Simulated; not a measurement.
A periodic cell of Mo (bcc) whose third vector is tilted, so that it holds one planar fault; atoms relaxed along the normal.

```
CELL_PARAMETERS angstrom
      2.73759     0.00000     0.00000
     -3.65012     6.82874     0.00000
      1.59693     0.00000    23.65546
ATOMIC_POSITIONS crystal
  Mo 0.88221 0.35714 0.44682
  Mo 0.04578 0.71429 0.41131
  Mo 0.20933 0.07143 0.37584
  Mo 0.37289 0.42857 0.34036
  Mo 0.53643 0.78571 0.30490
  Mo 0.70007 0.14286 0.26926
  Mo 0.86355 0.50000 0.23392
  Mo 0.02711 0.85714 0.19842
  Mo 0.19062 0.21429 0.16302
  Mo 0.35375 0.57143 0.12826
  Mo 0.51766 0.92857 0.09218
  Mo 0.68088 0.28571 0.05727
  Mo 0.84392 0.64286 0.02267
  Mo 0.42989 0.00000 0.97733
  Mo 0.59293 0.35714 0.94273
  Mo 0.75615 0.71429 0.90782
  Mo 0.92006 0.07143 0.87174
  Mo 0.08319 0.42857 0.83698
  Mo 0.24670 0.78571 0.80158
  Mo 0.41026 0.14286 0.76608
  Mo 0.57373 0.50000 0.73074
  Mo 0.73738 0.85714 0.69510
  Mo 0.90092 0.21429 0.65964
  Mo 0.06448 0.57143 0.62416
  Mo 0.22803 0.92857 0.58869
  Mo 0.39159 0.28571 0.55318
  Mo 0.55513 0.64286 0.51774
  Mo 0.71868 0.00000 0.48226
```

k-points: Γ-centred 17×6×2 mesh; occupations: Fermi-Dirac, 0.10 eV; spin polarisation not allowed. Spin-orbit coupling is left out.

### Question
By how much is the crystal slipped, and what fault energy does the program with PBE give against the unslipped cell?

### Answer
On the {123} plane the upper crystal moved by 7/12 of 1/2<111>, a shift of (1.60, 0.00) Å; the fault energy is 1470 mJ/m² at the held height of the stack.
